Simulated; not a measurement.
Step 1 of the relaxation of Ag on the Se site in monolayer 1H WSe2, charge 0: positions (Å) and forces (eV/Å). All values below come from PBE, PAW (plane waves to 420 eV). 3×3×1 Γ-centred k-points, spin-polarised from a moment of 1 μB. The relaxation began from host sites, with small random moves.

```
48
Lattice="13.2809 0.0000 0.0000 -6.6404 11.5016 0.0000 0.0000 0.0000 20.0000" Properties=species:S:1:pos:R:3:forces:R:3 pbc="T T T"
W      0.0121     1.9062     9.9422   -0.4981    1.4143    0.0716
Ag     1.7169     0.9497    11.6954   -0.4911   -0.1088    2.9277
Se     1.6351     1.0025     8.2896    0.3096   -0.5878   -0.2484
W     -1.6547     4.7933    10.0071   -0.3760    0.3647   -0.4921
Se    -0.0234     3.8794    11.6470    0.4674   -0.8387    0.4102
Se    -0.0034     3.8355     8.3136   -0.0848    0.0129   -0.1374
W     -3.3231     7.6757     9.9969    0.0778   -0.4015   -0.1885
Se    -1.6595     6.7181    11.6796   -0.0800    0.0191    0.0332
Se    -1.6573     6.7177     8.3202   -0.0406   -0.0494    0.0606
W     -4.9584    10.5378     9.9444   -0.4271   -0.9126   -0.9008
Se    -3.3649     9.5699    11.6410    0.3781    0.5399    0.5540
Se    -3.3174     9.5920     8.3262    0.1945   -0.0917   -0.4493
W      3.2722     1.9350     9.9689    1.3134    0.5521   -0.9627
Se     5.0324     0.9876    11.6719   -0.9032   -0.2941    0.0384
Se     4.9815     0.9659     8.3267   -0.1674    0.0218   -0.1675
W      1.6562     4.8001    10.0022   -0.0137   -0.3121   -0.1850
Se     3.2777     3.7916    11.6753    0.0872    0.2622    0.1183
Se     3.3112     3.8335     8.3223    0.1643    0.0694   -0.1906
W     -0.0045     7.6727    10.0060    0.1703   -0.0190   -0.1508
Se     1.6630     6.7008    11.6788    0.0078    0.1895    0.0143
Se     1.6648     6.7164     8.3245   -0.0986    0.0228   -0.0079
W     -1.6550    10.5501    10.0025   -0.3333   -0.0245    0.0697
Se    -0.0014     9.5897    11.6710    0.0355   -0.0060    0.1517
Se     0.0060     9.5913     8.3227   -0.0523   -0.0190    0.0382
W      6.6418     1.9113     9.9931    0.3467    0.2720   -0.0479
Se     8.3089     0.9586    11.6750   -0.0538   -0.0382    0.1270
Se     8.3056     0.9539     8.3277    0.0080    0.0381   -0.1430
W      4.9809     4.8008    10.0029   -0.3061   -0.2689    0.0220
Se     6.6382     3.8322    11.6697    0.0146   -0.0094    0.1190
Se     6.6420     3.8293     8.3294   -0.0280    0.0553   -0.0753
W      3.3236     7.6745     9.9952   -0.0062   -0.2313    0.2059
Se     4.9811     6.7012    11.6822   -0.0271    0.1058   -0.0249
Se     4.9753     6.7038     8.3166    0.0810    0.0508   -0.0059
W      1.6690    10.5424    10.0012   -0.1463   -0.0342    0.0215
Se     3.3126     9.5800    11.6791    0.1318    0.0202    0.0395
Se     3.3146     9.5789     8.3258    0.0957    0.0884   -0.1372
W      9.9573     1.9108    10.0057    0.2013    0.1256   -0.1868
Se    11.6444     0.9246    11.6348    0.2279    0.3098    0.4609
Se    11.6259     0.9649     8.3180   -0.2309   -0.1505   -0.2675
W      8.3009     4.7877    10.0077    0.0867    0.0673   -0.1433
Se     9.9677     3.8395    11.6780   -0.0552   -0.1068    0.0898
Se     9.9663     3.8357     8.3285   -0.0393   -0.0633    0.0127
W      6.6416     7.6608     9.9944   -0.0758   -0.3733   -0.2576
Se     8.3014     6.7013    11.6823   -0.0064    0.0404   -0.0485
Se     8.3065     6.7035     8.3253   -0.0414   -0.0016   -0.0579
W      4.9841    10.5363     9.9955   -0.0265   -0.1876   -0.1791
Se     6.6473     9.5472    11.6319    0.1834    0.6549    0.4754
Se     6.6379     9.5913     8.3273    0.0263   -0.1670   -0.4065
```

The cell's energy here lies 0.73 eV above the relaxed end, reached after 7 steps.
